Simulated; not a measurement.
Surface: Si(100) 2x1 dimer surface, one row of 4 dimers, 5 layers, bottom layer H-capped and fixed, every top atom capped by H; cell 7.7 x 15.3 Å; two neighbouring H replaced by OH; about 5 Å thick over the host's atoms, 24 atoms held; the lower dihydride is canted and the layers over it are shifted sideways by a few tenths of an Å, alike in all states. Method: PBE-D3(BJ) (plane waves to 420 eV, PAW). k mesh 2 x 1 x 1. The slab states were run without spin polarisation. Results hold for this slab, coverage and mesh. All energies are electronic energies at 0 K, without vibrations. Each state was relaxed from one prepared geometry.

One SiCl4 a cell is brought to Si(100)-2x1:H with two OH. Relaxed result near the molecule:

```csv
atom,x (Å),y (Å),z (Å)
H(60),8.832,12.154,9.008
H(61),4.604,12.161,9.005
H(63),3.885,8.260,9.828
H(65),8.107,8.466,9.535
Si(a0),5.618,10.088,12.026
Cl(a1),3.662,10.418,11.556
Cl(a2),5.926,8.108,12.372
Cl(a3),6.075,11.149,13.702
Cl(a4),6.831,10.710,10.508
```

Question: What is the adsorption energy against the free SiCl4 and the slab before, and how much of it is dispersion?

Answer: -0.36 eV (negative: bound); the D3 term gives -0.38 eV of it. Its closest contacts to the rest of the cell: Cl(a4)...H(65) 2.76 Å, Cl(a1)...H(63) 2.77 Å, Cl(a4)...H(60) 2.89 Å.
